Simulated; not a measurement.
Checking a run of the unnamed code on Bi2Pd (C2/m, 6 atoms in the cell). The aim is a self-consistent single point with DFT, PBEsol, plane waves, default PAW files made with PBE.

Cell that was meant: a = 6.7151 Å, b = 6.7151 Å, c = 5.6650 Å, α = 101.92°, β = 101.92°, γ = 36.90°.

Part of the input:

Unnamed-code input:
```yaml
    - { symbol: Pd, position_ang: [9.638667, -0.000000, 0.995220] }
basis:
  ecutwfc: 420.0
  ecutrho_ratio: 1
kpoints:
  mp_grid:
    grid: [6, 6, 5]
```

Log, with long lists cut:

```
WARN basis.ecutrho_ratio = 1 (ecutrho = 420 eV) is below the records' recommended cutoff
   [... lines left out ...]
PAW frozen core: Pd, regenerated for the run's functional, and the local potential with it
Initial density: superposition of atomic densities (neutral atoms: chi_scale 0, normalization atom), corrected by the library's trained network
Initial wavefunctions: pseudopotential atomic-orbital guess
Eigensolver: davidson
Functional: x = pbesol(κ = 0.804, μ = 0.12345679012345678), c = pbesol(β = 0.046)
SCF iter   1: F=—  HF=-62783.050976 eV  |F-HF|=—  |Δ(HF+E_count)|=         —  Δρ=7.80e-3  dr2=1.30e-1  ethr=1.77e-3  ⟨swp⟩=7.7  Hψ=12503  notcnv=0
all-band conjugate gradients solve this SCF's bands
preconditioner: auto → Kerker (q_TF=auto, 2.534 Å⁻¹)
SCF iter   2: F=—  HF=-62783.036979 eV  |F-HF|=—  |Δ(HF+E_count)|=   1.40e-2  S|Δr|=    0.00e0  Δρ=3.27e-3  dr2=2.51e-2  ethr=1.35e-4  ⟨swp⟩=1.0  Hψ=3685  notcnv=0
   [... lines left out ...]
SCF iter   5: F=—  HF=-62783.033459 eV  |F-HF|=—  |Δ(HF+E_count)|=   4.60e-5  S|Δr|=    0.00e0  Δρ=3.14e-5  dr2=4.78e-6  ethr=6.80e-8  ⟨swp⟩=2.0  Hψ=4115  notcnv=0
SCF iter   6: F=—  HF=-62783.033458 eV  |F-HF|=—  |Δ(HF+E_count)|=   7.43e-7  S|Δr|=    0.00e0  Δρ=1.11e-5  dr2=3.97e-7  ethr=4.97e-9  ⟨swp⟩=2.7  Hψ=4934  notcnv=0
SCF iter   7: F=-62783.033458 eV  HF=-62783.033458 eV  |F-HF|=1.13e-8  |Δ(HF+E_count)|=   4.19e-8  S|Δr|=    0.00e0  Δρ=3.64e-6  dr2=4.47e-8  ethr=1.04e-10  ⟨swp⟩=10.6  Hψ=14823  notcnv=0
SCF 1 converged in 7 iterations: F = -62783.033458 eV  dr2 = 4.47e-8
Stability not checked (fill_not_monotonic)
Free energy (F): -62783.033458 eV
Internal energy: -62783.033043 eV  (E = F + TS)
E sigma→0 (E₀):  -62783.033354 eV
Entropy (-TS):   -0.000415 eV (-0.069 meV/atom)
Fermi energy:    13.706933 eV
--- Forces (eV/Å), atoms counted from 1 ---
  atom   1  Bi    -0.08419230     0.00000000    -0.19431519
  atom   2  Bi     0.08419230     0.00000000     0.19431519
  atom   3  Bi     0.08694088    -0.00000000    -0.01515689
   [... lines left out ...]
  P = ⅓ Tr σ = 2.2689 GPa (22.689 kbar)
  The stress holds the Pulay correction, which leaves out the density cutoff's part. Without it, at fixed plane waves, as pw.x and ABINIT print it …
settings of this run that can trade accuracy for cost: basis.ecutrho_ratio < 4. Do not mix this run's numbers with those of runs without the same settings …
```

**Question.** Is this run sound? If not, what is wrong?

**Answer.** The run is not sound. The fault is a density cutoff or grid that is too coarse. The density and potential grid has to resolve products of orbitals and any augmentation charge. To fix it, restore the density cutoff. The run converged in 7 iterations without an error; against the sound input the free energy goes down by 29.8 meV/atom, the pressure goes from -0.11 to 2.27 GPa and the largest force goes from 0.524 to 0.453 eV/Å. The full log also holds (shortened here): “WARN basis.ecutrho_ratio = 1 (ecutrho = 420 eV) is below the records' recommended cutoff”. At a fixed set of plane waves, without the program's Pulay estimate, the pressure is 2.21 GPa against -0.15 GPa.

An input that runs soundly differs in these lines (not the only fix; some lines may just follow from the change or write a value another way):
```diff
-  ecutrho_ratio: 1
```

With that input, the run converged in 7 iterations: free energy E − TS (on the zero of these files) -62782.8548 eV; Fermi level (on the code's own zero) 13.70 eV; pressure -0.11 GPa; largest force (vector length) 0.524 eV/Å (DFT, PBEsol, plane waves, default PAW files made with PBE).

On the sound input: the starting cell comes from a database of published, mostly measured structures (it also holds non-ambient and calculated ones), without a prior relaxation at this level. Spin polarisation is off. The unnamed code's pressure includes its estimate of the finite-basis (Pulay) stress.
